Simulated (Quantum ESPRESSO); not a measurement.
Several settings converged on ScCuS₂ (P3m1, 4 atoms in the cell)

```
ScCuS2
1.0
    3.74915     0.00000     0.00000
   -1.87458     3.24686     0.00000
    0.00000     0.00000     6.01304
Sc Cu S
1 1 2
Cartesian
  0.00000   0.00000   0.06407
  0.00000   2.16458   2.40834
  1.87458   1.08229   1.57704
  0.00000   2.16458   4.67610
```

Base method: LDA (PZ), PSlibrary PAW (LDA) pseudopotentials (plane waves; Quantum ESPRESSO).

Base settings: ecutwfc = 55 Ry; ecutrho = 440 Ry; occupations = smearing; smearing = fermi-dirac; degauss = 0.00147 Ry; K_POINTS = automatic 3 3 2 0 0 0; conv_thr = 1e-10 Ry; mixing_beta = 0.7.

The count of work is k-points × plane waves × bands × iterations; it is no time. Core times come from one kind of shared machine, to one figure; runs under 30 s give none.

**Shifted k-point meshes**

Only quantities that move along the ladder and can be compared are tabulated.

| K_POINTS | free energy less the last step's (meV/atom) | pressure (GPa) | largest difference of a force vector from the last step's (eV/Å) | count of work / last | core time / last (rough) |
|---|---|---|---|---|---|
| automatic 2 2 1 1 1 1 | 29.93 | -6.90 | 0.315 | 0.0039 | 0.05 |
| automatic 3 3 2 1 1 1 | -11.37 | -7.36 | 0.080 | 0.011 | 0.05 |
| automatic 4 4 3 1 1 1 | -2.98 | -7.28 | 0.010 | 0.038 | 0.08 |
| automatic 6 6 3 1 1 1 | -0.48 | -7.25 | 0.003 | 0.064 | 0.1 |
| automatic 8 8 5 1 1 1 | -0.07 | -7.24 | 0.000 | 0.19 | 0.2 |
| automatic 10 10 5 1 1 1 | -0.02 | -7.24 | 0.000 | 0.29 | 0.3 |
| automatic 12 12 7 1 1 1 | 0.00 | -7.24 | 0.000 | 0.61 | 0.6 |
| automatic 15 15 8 1 1 1 | 0.00 | -7.24 | 0.000 | 1.0 | 1 |

Coarsest K_POINTS that holds the forces within 0.02 eV/Å of the last step, with all finer ones: automatic 4 4 3 1 1 1, at 0.038 of the last step's count of work and about 0.08 of the last step's time; the step before is off by 0.080 eV/Å.

Coarsest K_POINTS that holds the pressure within 0.05 GPa of the last step, with all finer ones: automatic 4 4 3 1 1 1, at 0.038 of the last step's count of work and about 0.08 of the last step's time; the step before is off by 0.12 GPa.

Coarsest K_POINTS that holds the free energy within 1 meV/atom of the last step, with all finer ones: automatic 6 6 3 1 1 1, at 0.064 of the last step's count of work and about 0.1 of the last step's time; the step before is off by 3.0 meV/atom.

**The width of Fermi-Dirac smearing**

The mesh stays at the base's, so the ladder's end is converged at best in this setting alone.

Only quantities that move along the ladder and can be compared are tabulated; the gap is left out on so coarse a mesh.

```tsv
degauss	free energy less the last step's (meV/atom)	pressure (GPa)	largest difference of a force vector from the last step's (eV/Å)
0.073499 Ry	-583.36	-1.42	0.507
0.036749 Ry	-88.86	-5.96	0.237
0.0147 Ry	-4.07	-7.02	0.051
0.0073499 Ry	0.00	-7.03	0.000
```

Widest degauss that holds the free energy within 5 meV/atom: not settled: the last two steps still differ by 4.1 meV/atom, over half the tolerance, so the ladder does not show it.

Widest degauss that holds the pressure within 0.05 GPa of the last step, with all finer ones: 0.0147 Ry; the step before is off by 1.1 GPa.

Widest degauss that holds the forces within 0.02 eV/Å: not settled: the last two steps still differ by 0.051 eV/Å, over half the tolerance, so the ladder does not show it.

On the base run: the starting cell comes from a database of computed structures (which also holds hypothetical and non-ambient phases and stackings), without a prior relaxation at this level. Its lattice was rescaled by up to half a per cent. One atom was moved a little off its site on purpose. In the base run, with a pressure of about -7 GPa the cell is away from its equilibrium volume at this level.
